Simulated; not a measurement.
Cell of (SrO)5/(BaO)15 rock salt (110) superlattice on SrO, relaxed at this level with a, b, angles of the cell held:

```
CELL_PARAMETERS angstrom
      3.67359     0.00000     0.00000
      0.00000     5.19525     0.00000
      0.00000     0.00000    40.63573
ATOMIC_POSITIONS crystal
  Sr 0.00000 0.00000 0.00042
  O  0.00000 0.50000 0.00097
  Sr 0.50000 0.50000 0.04571
  O  0.50000 0.00000 0.04554
  Sr 0.00000 0.00000 0.09087
  O  0.00000 0.50000 0.09087
  Sr 0.50000 0.50000 0.13602
  O  0.50000 0.00000 0.13619
  Sr 0.00000 0.00000 0.18132
  O  0.00000 0.50000 0.18077
  Ba 0.50000 0.50000 0.22987
  O  0.50000 0.00000 0.22690
  Ba 0.00000 0.00000 0.28087
  O  0.00000 0.50000 0.28333
  Ba 0.50000 0.50000 0.33305
  O  0.50000 0.00000 0.33093
  Ba 0.00000 0.00000 0.38420
  O  0.00000 0.50000 0.38588
  Ba 0.50000 0.50000 0.43619
  O  0.50000 0.00000 0.43489
  Ba 0.00000 0.00000 0.48753
  O  0.00000 0.50000 0.48839
  Ba 0.50000 0.50000 0.53931
  O  0.50000 0.00000 0.53887
  Ba 0.00000 0.00000 0.59087
  O  0.00000 0.50000 0.59087
  Ba 0.50000 0.50000 0.64242
  O  0.50000 0.00000 0.64286
  Ba 0.00000 0.00000 0.69420
  O  0.00000 0.50000 0.69334
  Ba 0.50000 0.50000 0.74554
  O  0.50000 0.00000 0.74684
  Ba 0.00000 0.00000 0.79753
  O  0.00000 0.50000 0.79585
  Ba 0.50000 0.50000 0.84868
  O  0.50000 0.00000 0.85080
  Ba 0.00000 0.00000 0.90086
  O  0.00000 0.50000 0.89840
  Ba 0.50000 0.50000 0.95186
  O  0.50000 0.00000 0.95483
```

The numbers are results of PBE (plane waves to 420 eV, PAW), not measurements. No spin–orbit coupling. Its k-point mesh 7×5×1, Fermi–Dirac width 0.01 eV.

Task: Give the plane-averaged electrostatic potential energy of an electron along the normal (the smooth PAW potential), about its mean over the cell.

Result: 
| z (Å) | V (eV) |
|---|---|
| 0.000 | -7.43 |
| 0.705 | 3.14 |
| 1.411 | -1.24 |
| 2.116 | -4.96 |
| 2.681 | 4.24 |
| 3.386 | -4.15 |
| 4.092 | -2.25 |
| 4.797 | 3.66 |
| 5.503 | -7.41 |
| 6.208 | 3.11 |
| 6.914 | -1.19 |
| 7.619 | -5.03 |
| 8.184 | 4.20 |
| 8.889 | -0.98 |
| 9.595 | -1.79 |
| 10.300 | 3.51 |
| 11.006 | -0.48 |
| 11.711 | -2.34 |
| 12.416 | 4.20 |
| 12.981 | 0.39 |
| 13.686 | -2.67 |
| 14.392 | 3.22 |
| 15.097 | 0.54 |
| 15.803 | -2.97 |
| 16.508 | 3.73 |
| 17.214 | 0.03 |
| 17.778 | -3.21 |
| 18.484 | 2.73 |
| 19.189 | 1.56 |
| 19.895 | -3.32 |
| 20.600 | 3.00 |
| 21.306 | 1.34 |
| 22.011 | -3.15 |
| 22.717 | 3.06 |
| 23.281 | 2.51 |
| 23.986 | -3.40 |
| 24.692 | 2.08 |
| 25.397 | 2.40 |
| 26.103 | -3.33 |
| 26.808 | 2.34 |
| 27.514 | 2.17 |
| 28.078 | -3.18 |
| 28.784 | 1.06 |
| 29.489 | 3.02 |
| 30.195 | -3.05 |
| 30.900 | 1.15 |
| 31.606 | 3.13 |
| 32.311 | -3.31 |
| 32.875 | 0.01 |
| 33.581 | 3.42 |
| 34.286 | -2.35 |
| 34.992 | -0.18 |
| 35.697 | 3.88 |
| 36.403 | -2.94 |
| 37.108 | 0.52 |
| 37.814 | 3.19 |
| 38.378 | -1.37 |
| 39.084 | -1.46 |
| 39.789 | 4.30 |
| 40.495 | -6.42 |
